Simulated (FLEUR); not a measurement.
Input and output of a self-consistent single point for RhCl₃ (C2/m, 8 atoms in the cell) (FLEUR).

Method: FLEUR with PBEsol, all-electron FLAPW (FLEUR), scalar-relativistic valence.

```
CELL_PARAMETERS angstrom
      3.00027    -5.19655     0.00000
      3.00027     5.19655     0.00000
     -1.95987     0.00000     5.88313
ATOMIC_POSITIONS crystal
  Rh 0.16664 0.83336 0.00000
  Rh 0.83336 0.16664 0.00000
  Cl 0.92422 0.57280 0.22317
  Cl 0.07578 0.42720 0.77683
  Cl 0.42720 0.07578 0.77683
  Cl 0.57280 0.92422 0.22317
  Cl 0.77831 0.77831 0.77618
  Cl 0.22169 0.22169 0.22382
```

Reference input (self-consistent single point, DFT, LDA (Vosko-Wilk-Nusair), all-electron FLAPW (FLEUR), scalar-relativistic valence): Kmax = 4 1/bohr; GmaxXC = 16 1/bohr; xcFunctional = vwn; jspins = 1; l_soc = F; mode = hist; fermiSmearingEnergy = 0.0001 Htr; mesh (inpgen div1-3) = 4 4 3; inpgen gamma flag = true; Gmax = 16 1/bohr; numbands = 0; maxIterBroyd = 15. This run's input differs from it in these lines:

```diff
@@ -20,3 +20,3 @@
 &comp jspins=1 /
-&exco xctyp='vwn' /
+&exco xctyp='PBEs' /
 &kpt div1=4 div2=4 div3=3 gamma=t /
@@ -33,3 +33,3 @@
       <coreElectrons ctail="T" frcor="F" kcrel="0" coretail_lmax="0"/>
-      <xcFunctional name="vwn" relativisticCorrections="F"/>
+      <xcFunctional name="PBEs" relativisticCorrections="F"/>
       <magnetism jspins="1"/>
```

Output, abridged:

```
 Iteration:     1   Distance:      15.86306465 me/bohr^3
 Iteration:     2   Distance:      13.89891789 me/bohr^3
 Iteration:     3   Distance:       8.32538671 me/bohr^3
 Iteration:     4   Distance:       7.80711708 me/bohr^3
 Iteration:     5   Distance:       2.90009367 me/bohr^3
   [... 11 lines left out ...]
 Iteration:    17   Distance:       0.00010324 me/bohr^3
 Iteration:    18   Distance:       0.00006127 me/bohr^3
 Iteration:    19   Distance:       0.00001713 me/bohr^3
 Iteration:    20   Distance:       0.00000664 me/bohr^3
 Reset of history
 Run finished successfully
 Stop message:
   Structural relaxation: new displacements generated

[file out, last iteration]
             iter=     21
[...]
          total density-effective poten   -2.0036767933E+04
          total charge density-energy d   -4.3792420194E+02
 Updated energy parameters for spin:           1
[...]
 fermi energy and band-weighting factors:

[...]
FERMIE:
          first approx. to ef    (T=0)  :   0.122707 htr   (energy of the highest occ. eigenvalue)
          number of occ. states  (T=0)  :        612
          first approx. to seigv (T=0)  : -23.199647 htr
          sum of weights of occ. states :  36.000000
          sum of semicore charge        :   0.000000 e
FERHIS:  Fermi-Energy by histogram:
          bandgap                     :   0.053388 htr
   [... lines left out ...]
          charge neutrality (T=0)     :   0.000000    (zero if the highest occ. eigenvalue is "entirely" occupied)
 Direct bandgap for spin            1 :    5.6603216453753727E-002  Htr
 ---->    free energy=                    -12330.8907477281 htr
   [... lines left out ...]
 TOTAL FORCE FOR ATOM TYPE=  1  X=  0.000   Y= -3.273   Z=  0.000
                       FX_TOT= 0.000000 FY_TOT=-0.000035 FZ_TOT= 0.000000
 TOTAL FORCE FOR ATOM TYPE=  2  X= -3.678   Y= -3.451   Z=  2.481
                       FX_TOT= 0.001720 FY_TOT=-0.003146 FZ_TOT=-0.006359
 TOTAL FORCE FOR ATOM TYPE=  3  X= -1.685   Y=  0.000   Z= -2.488
                       FX_TOT= 0.003731 FY_TOT= 0.000000 FZ_TOT= 0.006415
```

The run converged in 20 iterations. FLEUR gives forces in its relaxation mode, with a further iteration, so its stop message speaks of a relaxation. Against the reference run the largest force goes from 0.587 to 0.382 eV/Å and the gap on the mesh goes from 1.388 to 1.453 eV.

The starting cell comes from a database of computed structures (which also holds hypothetical and non-ambient phases and stackings), without a prior relaxation at this level. Values depend on the basis (sphere radii, cutoffs, local orbitals), which need not be converged.

Cost on one core of a shared machine: roughly 6 min.
